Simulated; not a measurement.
The reference is BN in the zinc blende structure (space group F-43m, No. 216).

```xyz
2
Lattice="0.0000 1.8028 1.8028 1.8028 0.0000 1.8028 1.8028 1.8028 0.0000" Properties=species:S:1:pos:R:3 pbc="T T T"
N      2.7043     2.7043     2.7043
B      0.0000     0.0000     0.0000
```

Method: Kohn–Sham DFT with the PBEsol functional, run with PAW and 420 eV plane waves, scalar-relativistic without spin-orbit coupling.

One change was made to it. Results:

| quantity | base | after |
|---|---|---|
| mixing energy (to 0.01 eV only: unlike meshes or grids) | – | +0.70 eV/atom |
| band gap | 4.30 eV | zero |
| deviation of the volume from the linear (Vegard-type) interpolation | – | -0.9 % |
| mean first-shell distances | – | N–B 1.738 Å (end compound 1.561 Å), As–B 1.957 Å (end compound 2.065 Å) |

Q: What was done to the base?
(A) x(As) = 0.75, 8 atoms, Cm
(B) x(As) = 0.5, 8 atoms, P-4m2
(C) x(As) = 0.5, 8 atoms, R3m
(D) x(As) = 0.333, 6 atoms, I-4m2

A: C, x(As) = 0.5, 8 atoms, R3m. For comparison, the mixing energy in the other runs: x(As) = 0.75, 8 atoms, Cm gives +0.39 eV/atom; x(As) = 0.333, 6 atoms, I-4m2 gives +0.618 eV/atom; x(As) = 0.5, 8 atoms, P-4m2 gives +0.635 eV/atom.

These are small ordered cells, not random alloys; other orderings at the same x differ. Relaxations keep the symmetry of their start, so a distortion to a lower symmetry or another phase is not found. Whether a small gap is open or closed can change with the level of theory.
